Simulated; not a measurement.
MoTe2 (1×1) on TiSe2 (1×1), started at antiparallel, shifted by (1/3,2/3) (TiSe2 octahedral (1T); MoTe2 trigonal-prismatic (1H); facing atoms over hollows or bridges; layers strained to one cell)

The numbers are results of PBE+D3(BJ) (plane waves to 420 eV, PAW), not measurements. Spin–orbit coupling is left out; the runs are not spin-polarised; with elements this heavy it can move edges by tenths of an eV. Its k-point mesh 15×15×1, Fermi–Dirac width 0.05 eV. A dipole correction is on.

```
Property                                                                                                                     Value
----------------------------------------------------------------------------------------------------------------  ----------------
gap between facing atomic planes                                                                                            2.99 Å
step of the vacuum level across the stack (top less bottom)                                                               -0.63 eV
in-plane strain of MoTe2 against the same sheet relaxed alone                                                               -0.6 %
interaction energy of the frozen layers                                                                               -35.7 meV/Å²
interaction energy without the D3 term at this geometry                                                                +4.9 meV/Å²
work functions of the lower and upper faces                                                                       5.35 and 4.71 eV
electron and hole barriers of MoTe2, by shifting the isolated sheet's edges rigidly with the potential inside it  1.10 and 0.10 eV
work function of the free TiSe2 face                                                                                       5.26 eV
electron barrier by the Schottky–Mott rule, from the layers frozen as in the stack                                         1.65 eV
```

```yaml
crystal:
  lattice:
    - [3.48297, 0.00000, 0.00000]
    - [-1.74149, 3.01634, 0.00000]
    - [0.00000, 0.00000, 27.82000]
  atoms:
    - { symbol: Se, position: [0.66667, 0.33333, 0.32458] }
    - { symbol: Ti, position: [0.00000, 0.00000, 0.38113] }
    - { symbol: Se, position: [0.33333, 0.66667, 0.43682] }
    - { symbol: Te, position: [0.66667, 0.33333, 0.54436] }
    - { symbol: Mo, position: [0.00000, 0.00000, 0.60971] }
    - { symbol: Te, position: [0.66667, 0.33333, 0.67536] }
```
